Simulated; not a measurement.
A free triangular strip chain of Ti atoms, off equilibrium:

```
CELL_PARAMETERS angstrom
     13.50000     0.00000     0.00000
      0.00000    11.00000     0.00000
      0.00000     0.00000     2.48400
ATOMIC_POSITIONS crystal
  Ti 0.42333 0.50000 0.00000
  Ti 0.57667 0.50000 0.50000
```
Starting moments (μB, in the order of the record's atoms Ti Ti): 1.0 1.0.

These are PBE (plane waves to 420 eV, PAW) values and carry that method's errors. Mesh 1×1×122. Collinear spin, started with parallel moments. One-dimensional cell, images about 11 Å apart. A hypothetical model. No Hubbard term is applied. Fermi–Dirac width 0.02 eV.

Q: What forces act on the atoms (eV/Å, in the order given)?

A: 
```
atom      Fx     Fy     Fz
----  ------  -----  -----
Ti1   -0.159  0.000  0.000
Ti2    0.159  0.000  0.000
```
